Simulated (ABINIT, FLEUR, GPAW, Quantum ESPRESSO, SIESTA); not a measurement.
# ZrS2 (P-3m1, 3 atoms in the cell) computed with different codes at matched settings

Self-consistent single point.

```
CELL_PARAMETERS angstrom
      3.76484     0.00000     0.00000
     -1.88242     3.26045     0.00000
      0.00000     0.00000     6.16130
ATOMIC_POSITIONS crystal
  Zr 0.00000 0.00000 0.00000
  S  0.66667 0.33333 0.76209
  S  0.33333 0.66667 0.23791
```

Shared settings, as Quantum ESPRESSO writes them: occupations = fixed; K_POINTS = automatic 8 8 5 0 0 0. Potentials and cutoffs stand in the table.

```csv
code,model,pressure (GPa),largest force (eV/Å),gap on the mesh (eV),cutoff
SIESTA,"GGA PBE+U, numerical atomic orbitals DZP, PseudoDojo PBE standard norm-conserving potentials (rewritten from UPF to PSML)",3.64,0.363,2.408,grid 300 Ry
FLEUR,"PBE+U, all-electron FLAPW (FLEUR), scalar-relativistic valence",–,0.027,1.870,Kmax 4.5 1/bohr
ABINIT,"PBE+U, PAW (JTH v2.0 PBE PAW)",-1.11,0.256,1.640,42 Ry
GPAW,"PBE+U, GPAW PAW datasets PBE (gpaw-data 1.0.1)",0.85,0.055,2.199,550 eV
Quantum ESPRESSO,"PBE+U, SSSP 1.1.2 efficiency (PBE) pseudopotentials",1.81,0.112,2.562,40 Ry
```

Hubbard term: U Zr-4d 7 eV (on ortho-atomic projectors in Quantum ESPRESSO, on each program's own projectors elsewhere).

A dash marks a value that a program does not give, or that is left out as unsure.

Gaps are read on the mesh.

Spin polarisation is off in all runs, which suits ZrS2, a closed-shell insulator with a formally empty Zr 4d shell. The U value is a test value.

The spread over the programs that give each value: pressure within 4.75 GPa; largest force within 0.336 eV/Å; gap on the mesh within 0.922 eV.

SIESTA uses small atom-centred bases, whose incompleteness enters pressures, forces and empty levels differently from a plane-wave cutoff. FLEUR treats all electrons, but the usual bases taken here (sphere radii, linearisation, local orbitals, empty states) were not tested for convergence, so the values are no reference for the others. The same U acts on different projectors in each program, which moves gaps, moments and pressures. In the pressure, SIESTA (by 2.80) and ABINIT (by 1.96) lie more than 1 GPa from the median of the plane-wave programs. In the force vectors, SIESTA (by 0.475), FLEUR (by 0.139) and ABINIT (by 0.144) lie more than 0.08 eV/Å from the median of the plane-wave programs.

The starting cell comes from a database of computed structures (which also holds hypothetical and non-ambient phases and stackings), without a prior relaxation at this level. Its lattice was rescaled by a random factor within 2.5 % of one.

Left out of this page: unnamed code (on a method kept out of this collection).
